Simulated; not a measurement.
## Variants of one calculation on a (110) slab of ScAl3 (cut from a parent of space group no. 221; 8 atoms in the cell)

```yaml
crystal:
  lattice:
    - [4.08781, 0.00000, 0.00000]
    - [0.00000, 5.78104, 0.00000]
    - [0.00000, 0.00000, 18.33580]
  atoms:
    - { symbol: Sc, position: [0.00502, 0.61727, 0.45971] }
    - { symbol: Sc, position: [0.00305, 0.12686, 0.61778] }
    - { symbol: Al, position: [0.49695, 0.86620, 0.38082] }
    - { symbol: Al, position: [0.49322, 0.37882, 0.37978] }
    - { symbol: Al, position: [0.00049, 0.12161, 0.46254] }
    - { symbol: Al, position: [0.50680, 0.38530, 0.53864] }
    - { symbol: Al, position: [0.50182, 0.87933, 0.54278] }
    - { symbol: Al, position: [0.99264, 0.62461, 0.61795] }
```

Base run A: PBE, self-consistent single point.

Its settings: basis.ecutwfc = 30.9 Ry; kpoints.mp_grid.grid = 7 5 1; hamiltonian.xc = pbe; hamiltonian.pseudopotentials = {kind: paw} (the program's default PAW files); scf.occupations.method = fermi_dirac; scf.occupations.width = 0.0073 Ry; efield.axis = 3; efield.dipole_correction = true.

The starting cell comes from a database of computed structures (which also holds hypothetical and non-ambient phases and stackings), without a prior relaxation at this level. The slab is cut from that crystal, and its faces are unrelaxed. Its atoms were displaced at random. In the base run, forces exceed 1 eV/Å.

ΔF is the free energy per atom less that of run A. A dash stands where there is no value to compare (another energy zero or no entropy term, no result, no spin, no clean gap, or a mesh too coarse for one). Absolute energies have different zeros for different potentials, functionals, Hubbard and dispersion terms and are not compared across them.

Runs:
- B: scf.occupations.method: fermi_dirac → methfessel_paxton
- C: vacuum of 10 angstrom (first run: 14 Å)
- D: 1 x 2 x 1 supercell, mesh divided and rounded up; kpoints.mp_grid.grid: 7 5 1 → 7 3 1
- E: scf.occupations.width: 0.0073 Ry → 0.0018 Ry
- F: hamiltonian.xc: pbe → rpbe; hamiltonian.dispersion: default → d4 [RPBE-D4]
- G: scf.mixing.algorithm: default (the program chose MSR1) → msr1
- H: scf.mixing.preconditioner: default (the program chose LDOS) → kerker; scf.mixing.q_tf: default → 0.5
- I: scf.mixing.algorithm: default (the program chose MSR1) → broyden; scf.mixing.beta: default → 0.02

```
run  ΔF (meV/atom)  largest force (eV/Å)  k-points  valence electrons
---  -------------  --------------------  --------  -----------------
A             0.00                 1.083        18                 40
B             10.5                 1.109        18                 40
C             0.19                 1.082        18                 40
D            -1.86                 1.076        11                 80
E              9.9                 1.111        18                 40
F                –                 1.076        18                 40
G             0.00                 1.083        18                 40
H             0.00                 1.083        18                 40
I             0.00                 1.083        18                 40
```

Run D against A: The free energy drops by 1.9 meV/atom and the largest force moves little (1.083 to 1.076 eV/Å). The supercell only repeats the same slab; the differences come from its k-mesh, which after rounding up is effectively denser along the doubled axis.

Run F against A: The largest force moves little (1.083 to 1.076 eV/Å).

Run B against A: The free energy goes up by 10.5 meV/atom and the largest force goes from 1.083 to 1.109 eV/Å.

Keys are those of the program.
